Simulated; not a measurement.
The reference is SnTe in the rock salt structure (space group Fm-3m, No. 225).

```yaml
crystal:
  lattice:
    - [0.00000, 3.18483, 3.18483]
    - [3.18483, 0.00000, 3.18483]
    - [3.18483, 3.18483, 0.00000]
  atoms:
    - { symbol: Sn, position: [0.00000, 0.00000, 0.00000] }
    - { symbol: Te, position: [0.50000, 0.50000, 0.50000] }
```

Cartesian axes are those of the cell as printed.

Computed with r2SCAN, spin-orbit coupling left out.

Before the change:

| Property | Value |
|---|---|
| Band gap | 0.13 eV |
| Pressure | 0.00 GPa |
| Shortest interatomic distance | 3.185 Å |

Perturbation: the cell is compressed by 0.50 % along z with no lateral relaxation, atoms relaxed at fixed cell.

Question: Estimate the effect on the band gap.

Answer: The band gap decreases by 0.02 eV, from 0.13 eV to 0.11 eV.

Question: Estimate the effect on the pressure.

Answer: The pressure (mean of the normal stresses, compression positive) goes from zero to 0.23 GPa.

Question: What happens to the energy relative to the base?

Answer: The energy increases by 0.3 meV/atom.

With Te present, leaving out spin-orbit coupling can change the band edges. The cells carry an imposed strain or load. No phonon test of stability was made. SnTe is a narrow-gap semiconductor in reality too. Its band edges at L are inverted, so the size and even the sign of the gap's response to strain can differ once spin-orbit coupling is included.
